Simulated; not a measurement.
# A computed series for ZrSi2: response to strain

Start from ZrSi₂ (space group Cmcm, No. 63; a = 3.704 Å, b = 14.792 Å, c = 3.679 Å). Axes: x, y, z lie along a, b, c of the conventional cell.

Strains are applied to the cell and any free atomic positions relax; under stress the whole cell relaxes.

Calculations: DFT with PBE, PAW potentials and a 420 eV plane-wave cutoff, spin-orbit coupling left out.

Candidates:
(a) strain tensor (xx, yy, zz, yz, xz, xy) = (−0.64, −0.76, −1.01, +0.70, −0.59, −0.60) %
(b) isotropic strain +5.99 %
(c) uniaxial stress, 8 GPa compression along z

Notes on the quantities. energy relative to the base: free energy F.

### Question
Order them by energy relative to the base, lowest first.

### Answer
(a) strain tensor (xx, yy, zz, yz, xz, xy) = (−0.64, −0.76, −1.01, +0.70, −0.59, −0.60) % (+7.2 meV/atom), (c) uniaxial stress, 8 GPa compression along z (+14 meV/atom), (b) isotropic strain +5.99 % (+179 meV/atom)

Without a gap, meshes like the base's 13×13×13 leave anisotropic stresses uncertain by several tenths of a GPa, and small strain energies with them. Stability under load was not tested beyond the relaxation. All final runs are without spin polarisation.
